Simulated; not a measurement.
A computed series for Ge: response to strain

Start from Ge in the diamond structure (space group Fd-3m, No. 227).

Ge is modelled in the cubic space group Fd-3m, origin choice 1 (No. 227), the diamond structure, Pearson symbol cF8. Conventional cell: a = 5.674 Å, b = 5.674 Å, c = 5.674 Å, α = 90.00°, β = 90.00°, γ = 90.00°. Ge on 8b has 4 Ge at 2.457 Å (tetrahedral). (Neighbours: up to the widest gap in distance over summed covalent radii, below 1.35, at either atom.)
(The calculation used a cell of 2 atoms; values per cell refer to that cell.)

Strains are applied to the cell and any free atomic positions relax.

Method: r2SCAN, PAW, cutoff 500 eV, no spin-orbit coupling.

Candidates:
(a) isotropic strain −2.00 %
(b) isotropic strain −1.00 %
(c) isotropic strain −0.50 %

Notes on the quantities. energy relative to the base: free energy F.

### Question
Order them by energy relative to the base, lowest first.

### Answer
(c) isotropic strain −0.50 % (+1.2 meV/atom), (b) isotropic strain −1.00 % (+4.8 meV/atom), (a) isotropic strain −2.00 % (+20 meV/atom)

No phonon test of stability was made.
